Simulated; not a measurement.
Y-slab (3×3) on hBN (√19×√19), twisted by 36.6° (the planes next to the gap being B/N below and Y above; layers strained to one cell); the local minimum reached from a spacing of 2.1 Å, and another start can end elsewhere

Computed with PBE+D3(BJ) (plane waves to 420 eV, PAW). Scalar-relativistic, without spin–orbit coupling. Its k-point mesh 4×4×1, Fermi–Dirac width 0.05 eV. A dipole correction is on.

- height from the topmost B atom to the lowest Y atom (both layers are buckled, so their mean planes lie further apart) = 2.02 Å
- step of the vacuum level across the stack (top less bottom) = +0.42 eV
- in-plane strain of Y-slab against the same thin slab relaxed alone = +2.8 %
- interaction energy of the frozen layers = -57.1 meV/Å²
- interaction energy without the D3 term at this geometry = -27.2 meV/Å²
- work functions of the lower and upper faces = 2.83 and 3.25 eV
- estimate of the barrier from a rigid shift of the sheet's edges = withheld, since binding this strong or this close can mix the sheet's bands with the metal's
- work function of the Y-slab alone, frozen as in the stack, on the face that meets hBN = 3.29 eV
- electron barrier by the Schottky–Mott rule, from the layers frozen as in the stack = 1.61 eV

```yaml
crystal:
  lattice:
    - [10.93569, 0.00000, 0.00000]
    - [-5.46784, 9.47058, 0.00000]
    - [0.00000, 0.00000, 29.63000]
  atoms:
    - { symbol: B, position: [0.24752, 0.96640, 0.31635] }
    - { symbol: B, position: [0.19297, 0.54303, 0.31779] }
    - { symbol: B, position: [0.35007, 0.80703, 0.31779] }
    - { symbol: B, position: [0.51046, 0.07203, 0.32146] }
    - { symbol: B, position: [0.14092, 0.12185, 0.31497] }
    - { symbol: B, position: [0.29895, 0.38558, 0.32401] }
    - { symbol: B, position: [0.45697, 0.64993, 0.31779] }
    - { symbol: B, position: [0.61442, 0.91336, 0.32401] }
    - { symbol: B, position: [0.40300, 0.22810, 0.30883] }
    - { symbol: B, position: [0.56157, 0.48954, 0.32146] }
    - { symbol: B, position: [0.71888, 0.75248, 0.31635] }
    - { symbol: B, position: [0.87815, 0.01907, 0.31497] }
    - { symbol: B, position: [0.66667, 0.33333, 0.31943] }
    - { symbol: B, position: [0.82510, 0.59700, 0.30883] }
    - { symbol: B, position: [0.98093, 0.85908, 0.31497] }
    - { symbol: B, position: [0.77190, 0.17490, 0.30883] }
    - { symbol: B, position: [0.92797, 0.43843, 0.32146] }
    - { symbol: B, position: [0.08664, 0.70105, 0.32401] }
    - { symbol: B, position: [0.03360, 0.28112, 0.31635] }
    - { symbol: N, position: [0.22802, 0.82605, 0.32042] }
    - { symbol: N, position: [0.17395, 0.40197, 0.32042] }
    - { symbol: N, position: [0.33333, 0.66667, 0.31867] }
    - { symbol: N, position: [0.48902, 0.92826, 0.31969] }
    - { symbol: N, position: [0.12216, 0.98090, 0.31490] }
    - { symbol: N, position: [0.28023, 0.24474, 0.31614] }
    - { symbol: N, position: [0.43924, 0.51098, 0.31969] }
    - { symbol: N, position: [0.59803, 0.77198, 0.32042] }
    - { symbol: N, position: [0.38685, 0.08945, 0.31405] }
    - { symbol: N, position: [0.54138, 0.34889, 0.31317] }
    - { symbol: N, position: [0.70260, 0.61315, 0.31405] }
    - { symbol: N, position: [0.85874, 0.87784, 0.31490] }
    - { symbol: N, position: [0.65111, 0.19248, 0.31317] }
    - { symbol: N, position: [0.80752, 0.45862, 0.31317] }
    - { symbol: N, position: [0.96451, 0.71977, 0.31614] }
    - { symbol: N, position: [0.75526, 0.03549, 0.31614] }
    - { symbol: N, position: [0.91055, 0.29740, 0.31405] }
    - { symbol: N, position: [0.07174, 0.56076, 0.31969] }
    - { symbol: N, position: [0.01910, 0.14126, 0.31490] }
    - { symbol: Y, position: [0.12588, 0.23376, 0.39873] }
    - { symbol: Y, position: [0.10131, 0.54488, 0.40463] }
    - { symbol: Y, position: [0.10788, 0.87412, 0.39873] }
    - { symbol: Y, position: [0.45530, 0.23536, 0.39225] }
    - { symbol: Y, position: [0.45512, 0.55643, 0.40463] }
    - { symbol: Y, position: [0.44357, 0.89869, 0.40463] }
    - { symbol: Y, position: [0.76464, 0.21994, 0.39225] }
    - { symbol: Y, position: [0.78006, 0.54470, 0.39225] }
    - { symbol: Y, position: [0.76624, 0.89212, 0.39873] }
    - { symbol: Y, position: [0.22624, 0.11004, 0.49154] }
    - { symbol: Y, position: [0.22427, 0.44195, 0.49616] }
    - { symbol: Y, position: [0.21768, 0.77573, 0.49616] }
    - { symbol: Y, position: [0.55787, 0.11609, 0.49579] }
    - { symbol: Y, position: [0.55823, 0.44213, 0.49579] }
    - { symbol: Y, position: [0.55805, 0.78232, 0.49616] }
    - { symbol: Y, position: [0.88996, 0.11619, 0.49154] }
    - { symbol: Y, position: [0.88391, 0.44177, 0.49579] }
    - { symbol: Y, position: [0.88381, 0.77376, 0.49154] }
    - { symbol: Y, position: [0.11111, 0.22222, 0.58875] }
    - { symbol: Y, position: [0.11111, 0.55556, 0.58990] }
    - { symbol: Y, position: [0.11111, 0.88889, 0.58875] }
    - { symbol: Y, position: [0.44444, 0.22222, 0.58958] }
    - { symbol: Y, position: [0.44444, 0.55556, 0.58990] }
    - { symbol: Y, position: [0.44444, 0.88889, 0.58990] }
    - { symbol: Y, position: [0.77778, 0.22222, 0.58958] }
    - { symbol: Y, position: [0.77778, 0.55556, 0.58958] }
    - { symbol: Y, position: [0.77778, 0.88889, 0.58875] }
    - { symbol: Y, position: [0.22222, 0.11111, 0.68161] }
    - { symbol: Y, position: [0.22222, 0.44444, 0.68235] }
    - { symbol: Y, position: [0.22222, 0.77778, 0.68235] }
    - { symbol: Y, position: [0.55556, 0.11111, 0.68201] }
    - { symbol: Y, position: [0.55556, 0.44444, 0.68201] }
    - { symbol: Y, position: [0.55556, 0.77778, 0.68235] }
    - { symbol: Y, position: [0.88889, 0.11111, 0.68161] }
    - { symbol: Y, position: [0.88889, 0.44444, 0.68201] }
    - { symbol: Y, position: [0.88889, 0.77778, 0.68161] }
```
